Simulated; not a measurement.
**CsPbCl3: response to strain**

Base system: CsPbCl₃ in the cubic perovskite structure (space group Pm-3m, No. 221; a = 5.521 Å).

Strains are applied to the cell and any free atomic positions relax.

Calculations: LDA, PAW, 420 eV (spin-orbit coupling left out).

Notes on the quantities. energy relative to the base: free energy F.

```json
[
 {"isotropic strain (%)": "-3", "energy relative to the base (meV/atom)": "28.1"},
 {"isotropic strain (%)": "-2.4", "energy relative to the base (meV/atom)": "17.6"},
 {"isotropic strain (%)": "-1.8", "energy relative to the base (meV/atom)": "9.7"},
 {"isotropic strain (%)": "-1.2", "energy relative to the base (meV/atom)": "4.2"},
 {"isotropic strain (%)": "-0.6", "energy relative to the base (meV/atom)": "?"},
 {"isotropic strain (%)": "0", "energy relative to the base (meV/atom)": "0.0"}
]
```

Problem. Fit ΔE = Aε² + Bε³ (ε in %) to the rows shown and predict the withheld row.

Solution. Least squares on the printed values gives A = 2.79 and B = -0.11 meV/atom (largest residual 0.0 meV/atom); this predicts 1.0 meV/atom, and the run gives 1.0 meV/atom, in agreement.

No phonon test of stability was made. Many cubic perovskites are stable only at high temperature; tilts and polar distortions were not tested. This is not the structure that CsPbCl3 has at room temperature and ambient pressure.
